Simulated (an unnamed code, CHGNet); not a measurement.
LiNbO₃ (R-3c, No. 167; start COD 2101178; high-temperature phase): properties by level of theory

```tsv
level (code)	equilibrium lattice constant a (Å)	c axis length (Å)
CHGNet 0.3.0 (CHGNet)	…	…
CHGNet-r²SCAN (CHGNet)	…	…
LDA (unnamed code)	5.124	13.556
```

### Question
Complete the blanks.

### Answer

- CHGNet 0.3.0 (CHGNet), equilibrium lattice constant a (Å): 5.260
- CHGNet 0.3.0 (CHGNet), c axis length (Å): 13.981
- CHGNet-r²SCAN (CHGNet), equilibrium lattice constant a (Å): 5.193
- CHGNet-r²SCAN (CHGNet), c axis length (Å): 13.819

Caveats: the relaxation could not lower the start's symmetry, so the cell can be a saddle point above a distorted one (CHGNet 0.3.0, CHGNet-r²SCAN, LDA). The unnamed code's density-functional and Hartree–Fock values are scalar-relativistic unless marked +SOC, with PAW data made under PBE.

The computed numbers hold no vibrational or temperature effects.

The unnamed code is an electronic-structure program.
